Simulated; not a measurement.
A geometry from early in the relaxation of the (21-32) surface of hcp Mg in its 1x1 cell, outermost plane spacing 0.65 Å in the ideal cut.

```xyz
22
Lattice="6.0874 0.0000 0.0000 2.7252 7.7673 0.0000 0.0000 0.0000 26.5000" Properties=species:S:1:pos:R:3 pbc="T T T"
Mg     5.5079     5.0193     8.0726
Mg     2.4642     5.6780     8.7198
Mg     1.9421     0.1819     9.0434
Mg     4.9858     0.8407     9.6905
Mg     1.1016     3.1119    10.0141
Mg     4.1453     3.7707    10.6613
Mg     6.3484     6.0419    10.9849
Mg     3.3047     6.7007    11.6321
Mg     2.7827     1.2046    11.9557
Mg     5.8264     1.8633    12.6028
Mg     1.9421     4.1345    12.9264
Mg     4.9858     4.7933    13.5736
Mg     7.1890     7.0645    13.8972
Mg     4.1453     7.7233    14.5443
Mg     3.6233     2.2272    14.8679
Mg     6.6670     2.8859    15.5151
Mg     2.7827     5.1571    15.8387
Mg     5.8264     5.8159    16.4859
Mg     5.3044     0.3198    16.8095
Mg     2.2607     0.9786    17.4566
Mg     4.4638     3.2498    17.7802
Mg     1.4201     3.9086    18.4274
```

Slab: 22 atoms, 10.4 Å thick at the start (thin: gaps and levels are the slab's own); k 7x5x1, smearing 0.1 eV, dipole-corrected; one frame; held to the start's symmetry, so lower structures may exist; no spin, no spin-orbit, no U.

Q: Which of the free atoms feel forces over three tenths of the largest with PBE, and what are they?

A: 

```json
[
 {"atom": "Mg1", "Fx (eV/Å)": "-0.03", "Fy": "0.10", "Fz": "0.21"},
 {"atom": "Mg22", "Fx (eV/Å)": "0.03", "Fy": "-0.10", "Fz": "-0.21"},
 {"atom": "Mg5", "Fx (eV/Å)": "0.01", "Fy": "-0.02", "Fz": "-0.14"},
 {"atom": "Mg18", "Fx (eV/Å)": "-0.01", "Fy": "0.02", "Fz": "0.14"},
 {"atom": "Mg6", "Fx (eV/Å)": "-0.02", "Fy": "-0.05", "Fz": "-0.09"},
 {"atom": "Mg17", "Fx (eV/Å)": "0.02", "Fy": "0.05", "Fz": "0.09"},
 {"atom": "Mg4", "Fx (eV/Å)": "0.04", "Fy": "0.05", "Fz": "-0.07"},
 {"atom": "Mg19", "Fx (eV/Å)": "-0.04", "Fy": "-0.05", "Fz": "0.07"}
]
```
